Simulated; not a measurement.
# A computed series for CaF2: response to strain

Start from CaF2 in the fluorite structure (space group Fm-3m, No. 225; a = 5.511 Å). Axes: x, y, z lie along the cube axes.

Strains are applied to the cell and any free atomic positions relax; under biaxial strain the out-of-plane vector relaxes too.

Levels (PAW): PBE (420 eV, spin-orbit coupling left out); PBEsol (420 eV, scalar-relativistic without spin-orbit coupling).

The base cell above is that of PBE; each level relaxes its own structures.

Notes on the quantities. energy relative to the base: free energy F.

```json
[
 {"case": "biaxial strain +2.43 %, plane normal [001], relaxed out of plane", "energy relative to the base, PBE": "+8.5 meV/atom", "energy relative to the base, PBEsol": "+8.8 meV/atom"},
 {"case": "uniaxial strain ε_xx = −4.61 %", "energy relative to the base, PBE": "+15 meV/atom", "energy relative to the base, PBEsol": "___"},
 {"case": "uniaxial strain ε_xx = −2.60 %", "energy relative to the base, PBE": "+4.7 meV/atom", "energy relative to the base, PBEsol": "+4.9 meV/atom"},
 {"case": "strain tensor (xx, yy, zz, yz, xz, xy) = (−0.72, −0.90, +0.34, +0.46, −0.79, +0.24) %", "energy relative to the base, PBE": "+1.5 meV/atom", "energy relative to the base, PBEsol": "___"}
]
```

Task: What belongs in the blanks?

Result: 
- uniaxial strain ε_xx = −4.61 %, energy relative to the base, PBEsol: +16 meV/atom
- strain tensor (xx, yy, zz, yz, xz, xy) = (−0.72, −0.90, +0.34, +0.46, −0.79, +0.24) %, energy relative to the base, PBEsol: +1.6 meV/atom

The two levels differ by at most about 0.5 meV/atom. They put the cases in the same order.

No phonon test of stability was made. The base started in Pca2_1 and relaxed to Fm-3m at this level.
